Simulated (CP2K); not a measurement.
Variants of one calculation on SbOF6 (Ia-3, 32 atoms in the cell)

```
CELL_PARAMETERS angstrom
      8.37735     0.00000     0.00000
     -2.79245     7.89824     0.00000
     -2.79245    -3.94912     6.84008
ATOMIC_POSITIONS crystal
  Sb 0.50000 0.00000 0.00000
  Sb 0.50000 0.50000 0.50000
  Sb 0.00000 0.00000 0.50000
  Sb 0.00000 0.50000 0.00000
  O  0.50000 0.00000 0.50000
  O  0.00000 0.00000 0.00000
  O  0.00000 0.50000 0.50000
  O  0.50000 0.50000 0.00000
  F  0.70585 0.01489 0.94020
  F  0.29415 0.98511 0.05980
  F  0.57469 0.76565 0.55980
  F  0.42531 0.23435 0.44020
  F  0.79415 0.73435 0.30904
  F  0.20585 0.26565 0.69096
  F  0.92531 0.48511 0.19096
  F  0.07469 0.51489 0.80904
  F  0.94020 0.70585 0.01489
  F  0.05980 0.29415 0.98511
  F  0.55980 0.57469 0.76565
  F  0.44020 0.42531 0.23435
  F  0.30904 0.79415 0.73435
  F  0.69096 0.20585 0.26565
  F  0.19096 0.92531 0.48511
  F  0.80904 0.07469 0.51489
  F  0.01489 0.94020 0.70585
  F  0.98511 0.05980 0.29415
  F  0.76565 0.55980 0.57469
  F  0.23435 0.44020 0.42531
  F  0.73435 0.30904 0.79415
  F  0.26565 0.69096 0.20585
  F  0.48511 0.19096 0.92531
  F  0.51489 0.80904 0.07469
```

Base run A: LDA (Pade form), GPW, DZVP-MOLOPT-SR-GTH basis, GTH-PADE potentials (GTH_POTENTIALS) (CP2K), self-consistent single point.

Its settings: CUTOFF = 550 Ry; REL_CUTOFF = 40 Ry; SMEAR/METHOD = FERMI_DIRAC; ELECTRONIC_TEMPERATURE = 580.23 K; KPOINTS/SCHEME = MONKHORST-PACK 3 3 3; XC_FUNCTIONAL = PADE; Sb/BASIS_SET = DZVP-MOLOPT-SR-GTH; Sb/POTENTIAL = GTH-PADE-q5; O/BASIS_SET = DZVP-MOLOPT-SR-GTH; O/POTENTIAL = GTH-PADE-q6; F/BASIS_SET = DZVP-MOLOPT-SR-GTH; F/POTENTIAL = GTH-PADE-q7; METHOD = GPW; EPS_DEFAULT = 1e-11; NGRIDS = 5; SCF_GUESS = ATOMIC; EPS_SCF = 1e-06; MAX_SCF = 100; ADDED_MOS = 33; MIXING/METHOD = BROYDEN_MIXING.

The starting cell comes from a database of computed structures (which also holds hypothetical and non-ambient phases and stackings), without a prior relaxation at this level. Values carry the incompleteness of an atom-centred basis. In the base run, with a pressure of about -4 GPa the cell is away from its equilibrium volume at this level. The O atoms sit unbonded between SbF6 octahedra, as in the oxonium salt H3OSbF6 with its hydrogens left out, so the cell is hypothetical. Such O atoms have open shells and may carry moments, but all runs are without spin polarisation, and a magnetic state could change the gap, pressure and forces. The run gives no clean gap (levels at the Fermi energy touch, overlap or are partly filled at this smearing), which alone does not show that the compound is a metal.

ΔF is the free energy per atom less that of run A. A dash stands where there is no value to compare (another energy zero or no entropy term, no result, no spin, no clean gap, or a mesh too coarse for one). Absolute energies have different zeros for different potentials, functionals, Hubbard and dispersion terms and are not compared across them.

Runs:
- B: EPS_SCF: 1e-06 → 1e-12
- C: XC_FUNCTIONAL: PADE → PBE:PBESOL; Sb/POTENTIAL: GTH-PADE-q5 → GTH-PBE-q5; O/POTENTIAL: GTH-PADE-q6 → GTH-PBE-q6; F/POTENTIAL: GTH-PADE-q7 → GTH-PBE-q7 [PBEsol]
- D: ADDED_MOS: 33 → 4
- E: MIXING/ALPHA: 0.2 → 0.6
- F: EPS_SCF: 1e-06 → 1e-08

| run | ΔF (meV/atom) | pressure (GPa) | largest force (eV/Å) | ending |
|---|---|---|---|---|
| A | 0.00 | -4.20 | 0.320 | converged |
| B | 0.00 | -4.20 | 0.320 | converged |
| C | – | 2.42 | 1.083 | converged |
| D | – | – | – | not converged |
| E | 0.00 | -4.20 | 0.320 | converged |
| F | 0.00 | -4.20 | 0.320 | converged |

Run C against A: The pressure goes from -4.20 to 2.42 GPa and the largest force goes from 0.320 to 1.083 eV/Å.

Run B against A: The free energy is nearly the same (within 1 meV/atom), the pressure stays at -4.20 GPa and the largest force stays at 0.320 eV/Å.
